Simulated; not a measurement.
Formation energy of the bound charge states of Ba on the Zr site + O vacancy in monoclinic ZrO2 (start: the Zr site; O(1,3-fold) 2.06 Å away; 96-site cell, 2×2×2 shifted sampling) against the Fermi level, O-rich (Δμ(O) = 0.00 eV, Δμ(Zr) = -10.26 eV, Δμ(Ba) = -5.65 eV, bounded by BaO2 (I4/mmm); only phases computed here count, and BaZrO3, which would hold Δμ(Ba) lower and raise all the formation energies alike, isn't among them; gases as isolated molecules at 0 K). These are PBE, PAW (plane waves to 420 eV) values and carry that method's errors.

Details: 96-site cell; 2×2×2 shifted k-points; charged states image-corrected; no spin–orbit coupling; energies good to tenths of an eV; flagged in the runs: a doubtful potential alignment, a host whose relaxation on this sampling wasn't shown to rest, a strain field that reaches the edge of the cell.

```json
[
 {"E_F − E_VBM (eV)": "0.00", "q = +2": "2.64", "q = +1": "2.96", "q = 0": "3.10"},
 {"E_F − E_VBM (eV)": "0.42", "q = +2": "3.49", "q = +1": "3.38", "q = 0": "3.10"},
 {"E_F − E_VBM (eV)": "0.85", "q = +2": "4.34", "q = +1": "3.81", "q = 0": "3.10"},
 {"E_F − E_VBM (eV)": "1.27", "q = +2": "5.19", "q = +1": "4.23", "q = 0": "3.10"},
 {"E_F − E_VBM (eV)": "1.70", "q = +2": "6.04", "q = +1": "4.66", "q = 0": "3.10"},
 {"E_F − E_VBM (eV)": "2.12", "q = +2": "6.89", "q = +1": "5.08", "q = 0": "3.10"},
 {"E_F − E_VBM (eV)": "2.55", "q = +2": "7.74", "q = +1": "5.51", "q = 0": "3.10"},
 {"E_F − E_VBM (eV)": "2.98", "q = +2": "8.59", "q = +1": "5.93", "q = 0": "3.10"},
 {"E_F − E_VBM (eV)": "3.40", "q = +2": "9.44", "q = +1": "6.36", "q = 0": "3.10"}
]
```

Crossings of the lowest lines: (+2/0) at 0.23 eV.
